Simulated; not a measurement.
Start from HfO2 in the fluorite structure (space group Fm-3m, No. 225).

```xyz
3
Lattice="0.0000 2.5491 2.5491 2.5491 0.0000 2.5491 2.5491 2.5491 0.0000" Properties=species:S:1:pos:R:3 pbc="T T T"
Hf     0.0000     0.0000     0.0000
O      1.2745     1.2745     1.2745
O      3.8236     3.8236     3.8236
```

Cartesian axes are those of the cell as printed.

Levels (PAW, earlier PAW set): PBE (420 eV, no SOC); HSE06 (420 eV, no spin-orbit coupling).

Its gap is 3.75 eV with PBE and 5.34 eV with HSE06.

Now apply this change: uniaxial strain ε_yy = +4.10 %, all other strain components held at zero; the atoms relax in the strained cell.

With PBE the gap becomes 3.32 eV.

If the HSE06 correction stayed the same, what would the HSE06 gap be, and what does the HSE06 run give?

A rigid correction of +1.59 eV gives 4.91 eV. The HSE06 run gives 4.94 eV, so the two effects roughly add.

Single points use the geometry relaxed with PBE. HSE06 gaps are upper bounds (no full band path). Spin-orbit coupling, missing from the scalar runs, can matter with Hf. No phonon test of stability was made. This is not the structure that HfO2 has at room temperature and ambient pressure.
